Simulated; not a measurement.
Here is the system:

```yaml
crystal:
  lattice:
    - [0.00000, 2.42806, 2.42806]
    - [2.42806, 0.00000, 2.42806]
    - [2.42806, 2.42806, 0.00000]
  atoms:
    - { symbol: Y, position: [0.50000, 0.50000, 0.50000] }
    - { symbol: N, position: [0.00000, 0.00000, 0.00000] }
```

A single point on YN, its geometry relaxed with PBEsol.

Computed with PBEsol (PAW; 420 eV plane waves; with spin-orbit coupling). Γ-centred 12×12×12 mesh, Fermi–Dirac width 0.05 eV.

Q: Predict the valence-band top at Γ (three highest Kramers pairs, from the VBM).

A: 0.00, 0.00, -0.06 eV.

Q: Estimate the band gap.

A: 0.06 eV.

Q: Predict the gap character.

A: Indirect, Γ → X.

Single points use the geometry relaxed with PBEsol. Stability against distortions was not tested. The cell is YN in the rock salt structure (space group Fm-3m, No. 225). A zero or small gap of YN can be the functional's error rather than a property of the material.
